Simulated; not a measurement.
S on the N site (broken-bond start) (metastable zinc-blende GaN host)

Method: PBE, PAW (plane waves to 420 eV). Cell: 64 sites, 2×2×2; final energies on a 2×2×2 shifted mesh. Sites at the start: the N site; started 0.95 Å off site, one bond broken. Charged cells carry a point-charge image correction with potential alignment at far atoms. Dielectric constants: PBE linear response of the host. Host gap at this level: 1.54 eV. Finite-size and sampling errors can reach tenths of an eV here. The semilocal functional narrows the gap, so deep levels can fall outside it. Spin–orbit coupling is left out. Each state is the lowest found from its start.

Formation energies E_f are given with the Fermi level at the valence-band maximum. Chemical conditions: Ga-rich (Δμ(N) = -0.87 eV, Δμ(S) = -1.33 eV, bounded by GaS (P6_3/mmc); only phases computed here count, gases as isolated molecules at 0 K); N-rich (Δμ(N) = 0.00 eV, Δμ(S) = -0.54 eV, bounded by Ga2S3 (Cc); only phases computed here count, gases as isolated molecules at 0 K). Reference phases: N: N2 molecule in a box, S: S8 molecule in a box.

```json
[
 {"charge": "+1", "moment (μB)": "not spin-polarised", "largest move off a lattice site (Å)": "0.30", "image correction with alignment (eV)": "0.34", "E_f, Ga-rich (eV)": "-0.05", "E_f, N-rich (eV)": "0.04"},
 {"charge": "0*", "moment (μB)": "fractional", "largest move off a lattice site (Å)": "0.30", "image correction with alignment (eV)": "–", "E_f, Ga-rich (eV)": "–", "E_f, N-rich (eV)": "–"},
 {"charge": "−1*", "moment (μB)": "not spin-polarised", "largest move off a lattice site (Å)": "0.31", "image correction with alignment (eV)": "–", "E_f, Ga-rich (eV)": "–", "E_f, N-rich (eV)": "–"}
]
```

* At this level the carrier isn't localised at the defect: at charge 0 electrons occupy the conduction band; at charge −1 electrons occupy the conduction band. Such a state is shallow or no state of the defect, and this cell gives it no level.

No other site or start that was run ended lower by more than 0.1 eV.
